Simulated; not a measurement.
Base system: Au in the fcc (Cu type) structure (space group Fm-3m, No. 225; a = 4.0477 Å; relaxed with 0.1 eV smearing). Axes: x, y, z lie along the cube axes.

Computed with LDA, PAW, 420 eV (scalar-relativistic without spin-orbit coupling).

Strains are applied to the cell and any free atomic positions relax.

One change was made to it. Results:

```tsv
quantity	base	after
energy relative to the base (free energy F)	0 meV/atom	+4.7 meV/atom
pressure (mean of the normal stresses, compression positive)	0.0 GPa	4.2 GPa
shortest interatomic distance	2.862 Å	2.834 Å
```

Task: Name the change that was made.
(A) uniaxial strain ε_zz = −1.50 %
(B) uniaxial strain ε_zz = −1.00 %
(C) uniaxial strain ε_zz = −3.00 %
(D) uniaxial strain ε_zz = +1.00 %
(E) uniaxial strain ε_zz = −2.00 %

Result: E, uniaxial strain ε_zz = −2.00 %. For comparison, the energy relative to the base in the other runs: uniaxial strain ε_zz = −3.00 % gives +11 meV/atom; uniaxial strain ε_zz = −1.00 % gives +1.1 meV/atom; uniaxial strain ε_zz = +1.00 % gives +1.1 meV/atom; uniaxial strain ε_zz = −1.50 % gives +2.6 meV/atom.

No phonon test of stability was made.
